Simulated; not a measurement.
YRu3Si2, element substitutions

Base system: YRu₃Si₂ (space group P6/mmm, No. 191; a cell from a computed database, its experimental status unchecked).

```
CELL_PARAMETERS angstrom
      5.49233     0.00000     0.00000
     -2.74616     4.75650     0.00000
      0.00000     0.00000     3.61023
ATOMIC_POSITIONS crystal
  Y  0.00000 0.00000 0.00000
  Si 0.66667 0.33333 0.00000
  Si 0.33333 0.66667 0.00000
  Ru 0.50000 0.50000 0.50000
  Ru 0.00000 0.50000 0.50000
  Ru 0.50000 0.00000 0.50000
```

Each row replaces one element on all its sites; cell and atoms are relaxed.

The values are results of PBEsol, PAW, 420 eV (no spin-orbit coupling), not measurements.

| variant | lattice parameter a | c/a ratio |
|---|---|---|
| base | 10.379 bohr | 0.657 |
| Si → Al | 10.232 bohr | 0.723 |
| Si → C | ___ | ___ |
| Ru → As | 10.650 bohr | 0.756 |

Problem. Some entries are withheld; estimate them.

Solution. 
- Si → C, lattice parameter a: 10.271 bohr
- Si → C, c/a ratio: 0.528

Stability against distortions was not tested. As relaxed here, YAl2Ru3, YRu3C2 and YSi2As3 are hypothetical phases, not in the database extracts checked. The final runs are not spin-polarised. An odd electron count without spin: YAl2Ru3, YRu3Si2 and YRu3C2. YRu3C2 changed shape or symmetry markedly on relaxing and may have left the parent's structure type. YAl2Ru3 and YSi2As3 have a high density of states at the Fermi level and may be magnetic at this level.
